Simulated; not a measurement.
Consider ZnGeP2 in the chalcopyrite structure (space group I-42d, No. 122; a = 5.424 Å, c = 10.709 Å).

Now apply this change: full substitution Ge → Hg, then cell and atoms are relaxed.

Levels (PAW): PBEsol (420 eV, scalar-relativistic without spin-orbit coupling); PBEsol+SOC (420 eV, noncollinear with spin-orbit coupling).

The geometry is relaxed with PBEsol.

```
Quantity          Result
---------------  -------
PBEsol pressure  0.0 GPa
```

Problem. What does PBEsol+SOC give at this geometry for the pressure?

Solution. The pressure goes from zero to -0.5 GPa.

Single points use the geometry relaxed with PBEsol. The spin-orbit shifts are approximate. Stability against distortions was not tested. As relaxed here, ZnHgP2 is a hypothetical phase, not in the database extracts checked. The runs without spin-orbit coupling are not spin-polarised.
